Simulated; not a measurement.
# PbTiO3, response to strain

Consider PbTiO₃ in the cubic perovskite structure (space group Pm-3m, No. 221; a = 3.966 Å). Axes: x, y, z lie along the cube axes.

Strains are applied to the cell and any free atomic positions relax; under biaxial strain the out-of-plane vector relaxes too.

Levels (PAW): PBE (420 eV, spin-orbit coupling left out); r2SCAN (500 eV, no spin-orbit coupling); HSE06 (420 eV, without spin-orbit coupling); PBE+SOC (420 eV, noncollinear with spin-orbit coupling).

Band gaps by level, all at the geometries relaxed with PBE:

```tsv
case	PBE	r2SCAN	HSE06	PBE+SOC
base	1.66 eV	1.95 eV	2.76 eV	1.62 eV
biaxial strain +3.93 %, plane normal [111], relaxed out of plane	1.60 eV	1.88 eV	–	–
uniaxial strain ε_xx = +2.62 %	1.62 eV	1.90 eV	2.73 eV	1.58 eV
tensor shear ε_xz = +2.49 %	1.55 eV	1.85 eV	2.63 eV	1.50 eV
```

Single points use the geometry relaxed with PBE. HSE06 was sampled on its mesh, a few special points and the semilocal edge points, so its gap is an upper bound. Differences between runs with and without spin-orbit coupling are approximate. With Pb present, leaving out spin-orbit coupling can change the band edges. No phonon test of stability was made. The runs without spin-orbit coupling are not spin-polarised. Many cubic perovskites are stable only at high temperature; tilts and polar distortions were not tested. This is not the structure that PbTiO3 has at room temperature and ambient pressure.
